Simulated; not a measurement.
Subject: the energy of one form of CuCl over another. The value is E(A) − E(B), in meV per atom.

A: CuCl (zinc blende, F-43m), 2 atoms in the cell; spin state with PBE: run without spin, k-point mesh 12×12×12 on the run's own vectors.
```yaml
crystal:
  lattice:
    - [0.00000, 2.71203, 2.71203]
    - [2.71203, 0.00000, 2.71203]
    - [2.71203, 2.71203, 0.00000]
  atoms:
    - { symbol: Cu, position: [0.00000, 0.00000, 0.00000] }
    - { symbol: Cl, position: [0.25000, 0.25000, 0.25000] }
```

B: CuCl (wurtzite, P6₃mc), 4 atoms in the cell; this is a cell whose start was taken from, or built on, an entry of a structure database, and that this text hasn't matched to a measured one; spin state with PBE: run without spin, k-point mesh 12×12×6 on the run's own vectors.
```
CuCl
1.0
    3.81940     0.00000     0.00000
   -1.90970     3.30769     0.00000
    0.00000     0.00000     6.32115
Cu Cl
2 2
Direct
  0.66667   0.33333   0.87201
  0.33333   0.66667   0.37201
  0.66667   0.33333   0.50299
  0.33333   0.66667   0.00299
```

All numbers come from an electronic-structure code, plane waves with PAW, the program's default PAW set, cutoff 420 eV. The structures are at rest with PBE; other levels are single points on them. HSE06 runs on coarser k-point meshes, mended by the PBE difference between the two meshes. Neutral cells; Fermi-Dirac smearing of at most 0.05 eV in the solids, energies taken to zero width. The lattices are those relaxed with PBE, so at other levels the solids can be strained. A dispersion term (D3(BJ), or D4 for r2SCAN) was computed beside these levels and is taken off wherever the name lacks it. Nuclei at rest; no vibrational terms. No Hubbard U is applied.

Task: Estimate the value that HSE06 returns for this input.

Result: 0 meV/atom for A less B, too close to call.
